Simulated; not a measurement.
## H2O on the 1x1 (10-10) surface of wurtzite GaN (cut with top plane Ga + N), one in a 2x1 cell, started at the site 'top Ga'

All values below come from PBE with D3(BJ) dispersion (plane waves to 420 eV, PAW).

Slab: 35 atoms, 9.3 Å thick at the start under the adsorbate (thin: gaps and levels are the slab's own); k 3x4x1, smearing 0.01 eV, dipole-corrected; 16 atoms held, the rest relaxed; no symmetry held; no spin, no spin-orbit, no U. At the end it is bonded to Ga. In D3-corrected PBE this state lies 1.52 eV over the lowest of the starts that converged ('hollow Ga', where the adsorbate came apart).

```yaml
adsorption energy against H2O(g): -0.81 eV
change_of_the_step_from_the_bottom_to_the_top_vacuum_level_against_the_clean_slab: -0.97 eV
energy_released_by_relaxation: 0.31 eV
height of the binding atom over the mean of the host atoms within 0.3 Å of the top one: 2.064 Å
nearest_host_atoms_of_the_binding_atom: Ga at 2.15 Å, N at 2.61 Å, N at 3.37 Å
largest_move_of_a_host_atom: 0.08 Å
cost: very roughly 18 core-minutes
```

A negative adsorption energy means that the adsorbate is more stable on the surface than in its reference.
